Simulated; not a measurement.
A periodic model of amorphous Zr20O43Al2:

```yaml
crystal:
  lattice:
    - [9.28197, 0.00000, 0.00000]
    - [0.00000, 9.28197, 0.00000]
    - [0.00000, 0.00000, 9.28197]
  atoms:
    - { symbol: Zr, position: [0.04474, 0.77121, 0.76500] }
    - { symbol: Zr, position: [0.65071, 0.44789, 0.39945] }
    - { symbol: Zr, position: [0.06054, 0.36982, 0.50343] }
    - { symbol: Zr, position: [0.92749, 0.67888, 0.42382] }
    - { symbol: Zr, position: [0.72705, 0.11481, 0.55197] }
    - { symbol: Zr, position: [0.48828, 0.40453, 0.04666] }
    - { symbol: Zr, position: [0.57133, 0.85194, 0.28844] }
    - { symbol: Zr, position: [0.33447, 0.60886, 0.46117] }
    - { symbol: Zr, position: [0.66182, 0.00456, 0.92270] }
    - { symbol: Zr, position: [0.90044, 0.29424, 0.88603] }
    - { symbol: Zr, position: [0.96159, 0.89463, 0.11275] }
    - { symbol: Zr, position: [0.32720, 0.95230, 0.69097] }
    - { symbol: Zr, position: [0.74488, 0.63978, 0.98996] }
    - { symbol: Zr, position: [0.38530, 0.21912, 0.35485] }
    - { symbol: Zr, position: [0.06973, 0.52296, 0.12133] }
    - { symbol: Zr, position: [0.34167, 0.74225, 0.02528] }
    - { symbol: Zr, position: [0.24554, 0.11253, 0.99510] }
    - { symbol: Zr, position: [0.63161, 0.75933, 0.62355] }
    - { symbol: Zr, position: [0.20176, 0.47380, 0.80390] }
    - { symbol: Zr, position: [0.10142, 0.03351, 0.41288] }
    - { symbol: O, position: [0.13548, 0.02896, 0.17351] }
    - { symbol: O, position: [0.53288, 0.62819, 0.05464] }
    - { symbol: O, position: [0.68991, 0.92586, 0.46648] }
    - { symbol: O, position: [0.55545, 0.26421, 0.55027] }
    - { symbol: O, position: [0.42914, 0.41747, 0.83304] }
    - { symbol: O, position: [0.36324, 0.24305, 0.13054] }
    - { symbol: O, position: [0.86308, 0.73946, 0.62536] }
    - { symbol: O, position: [0.67064, 0.43090, 0.17778] }
    - { symbol: O, position: [0.28494, 0.38819, 0.59044] }
    - { symbol: O, position: [0.78890, 0.13851, 0.76891] }
    - { symbol: O, position: [0.41720, 0.79848, 0.54934] }
    - { symbol: O, position: [0.53368, 0.55837, 0.56539] }
    - { symbol: O, position: [0.70181, 0.67283, 0.38384] }
    - { symbol: O, position: [0.12763, 0.88470, 0.58277] }
    - { symbol: O, position: [0.15172, 0.95913, 0.85434] }
    - { symbol: O, position: [0.38430, 0.73168, 0.27655] }
    - { symbol: O, position: [0.01985, 0.56974, 0.89814] }
    - { symbol: O, position: [0.63632, 0.75634, 0.83565] }
    - { symbol: O, position: [0.89409, 0.65925, 0.16525] }
    - { symbol: O, position: [0.11923, 0.59679, 0.60537] }
    - { symbol: O, position: [0.92437, 0.35667, 0.11177] }
    - { symbol: O, position: [0.62290, 0.20634, 0.01816] }
    - { symbol: O, position: [0.86329, 0.09722, 0.04677] }
    - { symbol: O, position: [0.95671, 0.88071, 0.33689] }
    - { symbol: O, position: [0.16459, 0.24824, 0.35179] }
    - { symbol: O, position: [0.47754, 0.03754, 0.29318] }
    - { symbol: O, position: [0.57153, 0.98128, 0.70529] }
    - { symbol: O, position: [0.74751, 0.45247, 0.88544] }
    - { symbol: O, position: [0.13755, 0.75421, 0.09281] }
    - { symbol: O, position: [0.02091, 0.34721, 0.71179] }
    - { symbol: O, position: [0.27700, 0.51594, 0.03720] }
    - { symbol: O, position: [0.13359, 0.29134, 0.94053] }
    - { symbol: O, position: [0.27065, 0.70592, 0.81277] }
    - { symbol: O, position: [0.71813, 0.22344, 0.34483] }
    - { symbol: O, position: [0.70158, 0.87442, 0.11393] }
    - { symbol: O, position: [0.30076, 0.08309, 0.51586] }
    - { symbol: O, position: [0.11736, 0.55467, 0.34170] }
    - { symbol: O, position: [0.88558, 0.82733, 0.91166] }
    - { symbol: O, position: [0.94938, 0.15342, 0.50610] }
    - { symbol: O, position: [0.35785, 0.15074, 0.78984] }
    - { symbol: O, position: [0.43029, 0.44009, 0.33137] }
    - { symbol: O, position: [0.86663, 0.46119, 0.46043] }
    - { symbol: O, position: [0.42818, 0.94308, 0.98278] }
    - { symbol: Al, position: [0.42772, 0.29632, 0.68782] }
    - { symbol: Al, position: [0.76398, 0.24856, 0.15827] }
```

Methods: PBE, scalar-relativistic without spin-orbit coupling; r2SCAN, scalar-relativistic without spin-orbit coupling; HSE06, scalar-relativistic without spin-orbit coupling. Neutral PBE cell, relaxed on the zone centre alone; sampling for its pressure and energy: a 2×2×2 Γ-centred mesh; Fermi-Dirac width 0.02 eV; no spin polarisation. Exact exchange is cut at the faces of this 9 Å cell, which leaves hybrid gaps a finite-size error.

It comes from a melt-quench run on a machine-learned potential (CHGNet), relaxed afterwards by DFT. O atoms were pushed apart under 1.9 Å during the dynamics, to hinder bonds among them. The hot cell started wider than the set density and was brought back towards it in steps. It is the lowest in DFT energy of 2 quenches. It is a model cell: composition and starting density were chosen by hand, and all elements were melted together. No dispersion term was used. Its density started from a set value of 5.15 and ended at 5.33 g/cm³. Cooling (nominally 380 K/ps over its main leg) ran many orders faster than in experiment, which tends to leave more defects and strain. Values belong to this one cell and scatter from quench to quench. The volume was free in the relaxation, at fixed shape.

### Question
Give the pressure and the spacing of the highest filled and lowest empty levels.

### Answer

| Quantity | Result |
|---|---|
| Pressure on a 2×2×2 Γ-centred mesh | 0.02 GPa |
| Largest force and stress component on that mesh (the relaxation ran on the zone centre alone) | 0.11 eV/Å and 1.1 GPa |
| Level gap on a 2×2×2 Γ-centred mesh (PBE) | 3.29 eV |
| Level gap at the zone centre (PBE) | 3.46 eV |
| Level gap at the zone centre (r2SCAN) | 3.91 eV |
| Level gap at the zone centre (HSE06) | 5.02 eV |
| Distance between the nearest levels spread over more than a fifth of the atoms or a third of the atoms of their main element (six at least) (PBE, zone centre) | 3.69 eV |

### Question
At PBE and the zone centre, how localised are the states just below and above the Fermi level (participation number: the atoms over which a state spreads)?

### Answer
The highest filled state is spread over 8.3 atoms' worth, largest on O41, with weights by element (charge in smoothed Voronoi cells) O 0.95, Zr 0.04, Al 0.01. The lowest empty state is spread over 12.4 atoms' worth, largest on Zr8, with weights by element (charge in smoothed Voronoi cells) Zr 0.66, O 0.34, Al 0.00.

At PBE the levels at the filled edge of the gap are localised (band-tail or defect states).

Neighbours within Zr-Zr 3.41 Å, Zr-O 2.92 Å, Zr-Al 3.04 Å, O-O 1.58 Å, O-Al 2.24 Å, Al-Al 2.66 Å count as bonded. Two cations that share two anions don't count as bonded, nor two that share one unless they lie closer than Zr-Zr 3.32 Å, Zr-Al 2.95 Å, Al-Al 2.59 Å.

Added carriers, by PBE, scalar-relativistic without spin-orbit coupling on the zone centre alone. Charged cells keep the cell fixed and stand in a uniform background, with no image correction, at a width of 0.01 eV; where the count is odd the moment is locked at 1 μB, unless the neutral cell bore moments. Each starts from the undistorted neutral geometry alone. PBE's self-interaction favours spread-out carriers, so it can miss traps that a hybrid finds.

### Question
What happens at PBE when the cell takes an extra electron and the atoms relax?

### Answer
Relaxation lowers the charged cell by 0.18 eV. The largest moves are O29 0.10 Å, O40 0.08 Å, Zr19 0.08 Å, Zr3 0.07 Å. The level that holds the added charge spreads over 10.2 atoms' worth, most on Zr8 (weight 0.23): a partly localised carrier. No bond crosses its cut-off with a change of over 0.15 Å (metal-metal contacts aside). Made neutral again at that geometry, the cell lies +0.27 eV from the neutral start.

### Question
What happens at PBE when the cell takes a hole and the atoms relax?

### Answer
Relaxation lowers the charged cell by 0.20 eV. The largest moves are O52 0.28 Å, O60 0.16 Å, O28 0.14 Å, Al65 0.12 Å. The level that was emptied spreads over 4.1 atoms' worth, most on O41 (weight 0.43): a localised (trapped) carrier, which neighbours of that atom can share. No bond crosses its cut-off with a change of over 0.15 Å (metal-metal contacts aside). Made neutral again at that geometry, the cell lies +0.72 eV from the neutral start.
